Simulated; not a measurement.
Effect of ↑↓ start, q = (1/2, 1/2, 1/2), 6 atoms on VPt2

Start from VPt$_{2}$ (space group Immm, No. 71; a = 2.7077 Å, b = 3.7835 Å, c = 8.3017 Å).

It is then changed as follows: the moments start antiparallel in the pattern ↑↓ in a 6-atom cell (cell doubled with q = (1/2, 1/2, 1/2) in the reciprocal basis of the base), and the cell is relaxed again.

The values are results of plane-wave PAW DFT at the PBEsol level (unnamed code 420 eV), without spin-orbit coupling, not measurements. Settings: 16×16×16 k-points, 0.05 eV Fermi–Dirac smearing.

- Volume per atom = 14.18 Å³ (base 14.17 Å³)
- Space group (of the atoms, moments ignored) = Immm (No. 71) (base Immm (No. 71))
- Shortest interatomic distance = 266.9 pm (base 266.9 pm)
- Energy relative to the base (σ→0) = 0.00 eV/atom
- Band gap = zero (base zero)

Whether these cells are dynamically stable was not tested. Seeded moments were not kept for ↑↓ start, q = (1/2, 1/2, 1/2), 6 atoms and the base. The final runs are not spin-polarised. Both relaxations end in the same non-magnetic state, so the small difference in volume is numerical, not an effect of magnetic order.
